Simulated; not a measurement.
Worked sum: formation energy of V_W in W (bcc, Im-3m)

Consider the formation energy of V_W in W (bcc, Im-3m). Reaction: 53 W (bcc) → cell A.

A: a supercell of 54 sites of W (bcc, Im-3m) with one empty W site amid 8 W; spin state with PBE: run without spin.

Method: PAW, neutral cells at 0 K with nuclei at rest, on structures from PBE. The program runs with its PAW set soft_1. Other levels take these structures. The lattices are those relaxed with PBE, so at other levels the solids can be strained, which adds to the spread. Larger cells are relaxed from a start prepared with the learned potential CHGNet, on a coarser mesh till forces fall under 0.03 eV/Å, which some starts already meet. A dispersion term (D3(BJ), or D4 for r2SCAN) was computed beside these levels and is taken off wherever the name lacks it. Space groups of crystals are read within 0.01 Å. The runs are scalar-relativistic, without spin-orbit coupling. Mesh and cell size may move defect energies by 0.1 eV or more. Cell A has symmetry Pm-3m within 0.02 Å and got no random move, so less symmetric positions, which may lie lower, weren't tried.

Total energies of the cells in eV, at zero smearing width. They compare only within one column; the weights balance every element.

```tsv
cell	atoms	weight	PBE	PBE+D3(BJ)
A: W:V_W	53	+1	-550450.54770	-550486.05535
W (bcc)	54	−53/54	-560839.79948	-560876.67185
```

PBE: (-550450.54770) − 53/54 × (-560839.79948) = 3.330 eV.

PBE+D3(BJ): (-550486.05535) − 53/54 × (-560876.67185) = 4.011 eV.

What follows from the PBE value: With the reservoirs of the reaction as written, and without entropy terms or charged states, the share of sites that hold the defect in equilibrium is exp(−3.33 eV/k_BT) = 1.7×10^-17 at 1000 K.
